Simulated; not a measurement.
Surface: beta-cristobalite SiO2(111) with single silanols, 2x2 cell, lowest Si atoms H-capped and held; cell 10.3 x 10.3 Å at 60°; in-plane lattice constant set by hand; about 7 Å thick over the host's atoms, 24 atoms held. All values below come from PBE-D3(BJ) (plane waves to 420 eV, PAW). Sampling: 1x1x1 k points. The slab states were run without spin polarisation. A thicker slab, a larger cell or a denser mesh can move such energies by a tenth of an eV or more. All energies are electronic energies at 0 K, without vibrations. Each state was relaxed from one prepared geometry.

One H2O a cell is brought to the surface left by an earlier step (the surface fragment of GeCl4 exchanges a second ligand with a neighbouring O-H group), after HCl has left. Relaxed result near the molecule:

```
atom    x (Å)  y (Å)   z (Å)
------  -----  -----  ------
Si(12)  6.975  4.397   7.582
O(29)   5.381  4.653   7.314
O(48)   5.290  7.786   8.965
O(50)   7.126  5.154   9.066
H(53)   2.725  4.613   9.488
H(55)   9.433  8.315   9.865
Ge(a0)  6.094  6.435   9.806
Cl(a2)  4.526  5.450  10.889
Cl(a4)  7.452  7.430  11.121
O(c0)   7.764  3.979  11.767
H(c1)   7.830  4.064  10.800
H(c2)   7.371  3.104  11.904
```

Problem. What is the adsorption energy against the free H2O and the slab before, and how much of it is dispersion?

Solution. -0.16 eV (negative: bound); the D3 term gives -0.09 eV of it. Its closest contacts to the rest of the cell: H(c1)...O(50) 2.17 Å, O(c0)...O(50) 3.01 Å, H(c1)...Ge(a0) 3.10 Å.

The cristobalite slab is an idealised model of a hydroxylated silica surface, not a relaxed bulk phase.
